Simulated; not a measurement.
The starting structures come from a database of crystals and need not be the phases stable at ambient conditions.

```
CdGeO3
1.0
    5.90404     0.00000     0.00000
    1.33397     7.74985     0.00000
   -2.28504     3.87492     2.59720
Cd Ge O
2 2 6
Direct
  0.73486   0.36743   0.00000
  0.26514   0.63257   0.00000
  0.31907   0.15954   0.00000
  0.68093   0.84046   0.00000
  0.74807   0.96505   0.22270
  0.25193   0.03495   0.77730
  0.52537   0.18775   0.37257
  0.47463   0.81225   0.62743
  0.15280   0.56032   0.40473
  0.84720   0.43968   0.59527
```

Space group of this cell: R-3. The cell is taken as given; by r2SCAN its mean pressure is -8.3 GPa.

Transport runs along the normal of the first two printed cell vectors, the (110) plane of the conventional cell.

The gap is the functional's own. No spin-orbit coupling. Mid-gap values are interpolated on the energy grid.

Q: Compute, with r2SCAN, the band gap and the smallest decay constant κ at mid-gap.

A: Gap 1.95 eV on a 12×12×12 mesh; κ = 0.182 1/Å, at the zone centre.
